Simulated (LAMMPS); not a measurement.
LAMMPS 22 Jul 2025, classical MD, SNAP (Ge_Zuo_JPCA2020.snapcoeff): Ge, 512 atoms.

- task = MD, nve
- potential = SNAP, Ge_Zuo_JPCA2020.snapcoeff Ge_Zuo_JPCA2020.snapparam
- copies of the repeat unit = 4×4×4
- shape (slab and sphere leave vacuum in the box) = bulk
- steps = 400
- timestep = 1 fs
- thermo = 50
- newton = on (default)
- atom_modify sort (bins of 2 Å where set) = 1000 (default)
- comm_style = brick (default)
- box = 22.6 × 22.6 × 22.6 Å
- start = generated diamond lattice, warmed in an untimed run

All runs start from one configuration, warmed at this fixed volume for 300 steps under a thermostat at 600 K. The run at a skin of 2 Å has a mean temperature of 590 K and a mean pressure of 5.5 GPa.

One run each, on a shared machine, so no times are given.

With neigh_modify every 1 delay 0 check yes, skins of 0.1, 0.3, 0.5, 1, 1.5, 2, 3 Å were run. Further schedules:
- skin 1 Å, every 10 delay 0 check yes
- skin 0.3 Å, every 100 delay 0 check no
- skin 2 Å, every 20 delay 0 check no
- skin 1 Å, every 20 delay 0 check no
- skin 0.3 Å, every 10 delay 0 check yes
- skin 2 Å, every 1 delay 10 check yes
- skin 2 Å, every 100 delay 0 check no

A schedule rebuilds too seldom if it shows a dangerous build, rebuilds less often than the check at every step does at that skin, or fails.

Question: Name the settings that rebuild less often than the motion of the atoms asks.

Answer: With the check at every step the rebuilds are 77 at 0.1 Å, 27 at 0.3 Å, 16 at 0.5 Å, 6 at 1 Å, 2 at 1.5 Å, 0 at 2 Å, 0 at 3 Å. Too seldom: skin 0.3 Å, every 100 delay 0 check no; skin 0.3 Å, every 10 delay 0 check yes.

```json
[
 {"setting": "skin 0.1 Å, every 1 delay 0 check yes", "rebuilds": "77", "dangerous builds": "—", "list entries an atom": "30.1", "change of the total energy (meV/atom)": "under 0.001"},
 {"setting": "skin 0.3 Å, every 1 delay 0 check yes", "rebuilds": "27", "dangerous builds": "—", "list entries an atom": "32.9", "change of the total energy (meV/atom)": "under 0.001"},
 {"setting": "skin 0.5 Å, every 1 delay 0 check yes", "rebuilds": "16", "dangerous builds": "—", "list entries an atom": "35.4", "change of the total energy (meV/atom)": "under 0.001"},
 {"setting": "skin 1 Å, every 1 delay 0 check yes", "rebuilds": "6", "dangerous builds": "—", "list entries an atom": "45.9", "change of the total energy (meV/atom)": "under 0.001"},
 {"setting": "skin 1.5 Å, every 1 delay 0 check yes", "rebuilds": "2", "dangerous builds": "—", "list entries an atom": "62.4", "change of the total energy (meV/atom)": "under 0.001"},
 {"setting": "skin 2 Å, every 1 delay 0 check yes", "rebuilds": "0", "dangerous builds": "—", "list entries an atom": "83.4", "change of the total energy (meV/atom)": "under 0.001"},
 {"setting": "skin 3 Å, every 1 delay 0 check yes", "rebuilds": "0", "dangerous builds": "—", "list entries an atom": "117", "change of the total energy (meV/atom)": "under 0.001"},
 {"setting": "skin 1 Å, every 10 delay 0 check yes", "rebuilds": "6", "dangerous builds": "0", "list entries an atom": "45.8", "change of the total energy (meV/atom)": "under 0.001"},
 {"setting": "skin 0.3 Å, every 100 delay 0 check no", "rebuilds": "4", "dangerous builds": "not counted", "list entries an atom": "32.9", "change of the total energy (meV/atom)": "−0.55"},
 {"setting": "skin 2 Å, every 20 delay 0 check no", "rebuilds": "20", "dangerous builds": "not counted", "list entries an atom": "83.2", "change of the total energy (meV/atom)": "under 0.001"},
 {"setting": "skin 1 Å, every 20 delay 0 check no", "rebuilds": "20", "dangerous builds": "not counted", "list entries an atom": "45.9", "change of the total energy (meV/atom)": "under 0.001"},
 {"setting": "skin 0.3 Å, every 10 delay 0 check yes", "rebuilds": "20", "dangerous builds": "0", "list entries an atom": "32.9", "change of the total energy (meV/atom)": "under 0.001"},
 {"setting": "skin 2 Å, every 1 delay 10 check yes", "rebuilds": "0", "dangerous builds": "0", "list entries an atom": "83.4", "change of the total energy (meV/atom)": "under 0.001"},
 {"setting": "skin 2 Å, every 100 delay 0 check no", "rebuilds": "4", "dangerous builds": "not counted", "list entries an atom": "83.2", "change of the total energy (meV/atom)": "under 0.001"}
]
```

Where the energy changes as in the checked runs, the late rebuilds cost nothing that shows in this run. List entries are as LAMMPS prints them (Ave neighs/atom).
